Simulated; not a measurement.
Input:

```xyz
2
Lattice="0.0000 3.0953 3.0953 3.0953 0.0000 3.0953 3.0953 3.0953 0.0000" Properties=species:S:1:pos:R:3 pbc="T T T"
Ga     0.0000     0.0000     0.0000
Sb     1.5476     1.5476     1.5476
```

Computed with PBE with spin-orbit coupling, rigid bands (plane waves, PAW). Condition of this run: hydrostatic pressure of -1.8 GPa (compression positive) (the target of the relaxation). Cell: cell and atoms relaxed with PBEsol, then loaded as said.

Is this a good metal at this level?

No. No gap shows, but r2SCAN opens one on the same cell, so the missing gap may be the functional's error (that test had no spin-orbit coupling). N(E_F) = 0.0052 states/eV a cell at 300 K and the Drude plasma energy along the best axis is 0.166 eV, tens of times under that of a simple or noble metal.
